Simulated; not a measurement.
A relaxed cell of amorphous carbon (C64) (2.26 g/cm³) is scaled in volume and its atoms relax again. Method: PBE-D3(BJ), scalar-relativistic without spin-orbit coupling (plane waves to 420 eV, PAW). Sampling: one k-point at (1/4, 1/4, 1/4); Fermi-Dirac width 0.05 eV; no spin polarisation. One k-point is coarse where levels lie close to the Fermi energy, as here: forces can move by some tenths of an eV/Å on a denser mesh.

A CHGNet melt-quench gave the starting glass, which DFT then relaxed. The hot cell started wider than the set density and was brought back towards it in steps. It is the lowest in DFT energy of 2 quenches. It is a model cell: composition and starting density were chosen by hand, and all elements were melted together. The geometry includes D3(BJ) dispersion. Its density started from a set value of 2.36 and ended at 2.26 g/cm³. Cooling (nominally 410 K/ps over its main leg) ran many orders faster than in experiment, which tends to leave more defects and strain. Values belong to this one cell and scatter from quench to quench. The volume was free in the relaxation, at fixed shape. Stress components at the one k-point of the relaxation still reach 7.6 GPa. On a 2×2×2 Γ-centred mesh force components of up to 0.48 eV/Å stay, since the relaxation ran on one k-point at (1/4, 1/4, 1/4).

Bonds are counted up to C-C 1.74 Å.

Unscaled, the mean coordination (metal atoms count anions alone where O, N, F or Cl are present) is C 3.09.

Question: The volume is raised by 3 % and by 6 %. Give density, energy change, pressure and coordination after each scaling.

Answer: 
```csv
volume change,density (g/cm3),energy change (meV/atom),pressure (GPa),coordination C
+3 %,2.20,+5,-6.7,3.09
+6 %,2.14,+21,-12.6,3.09
```
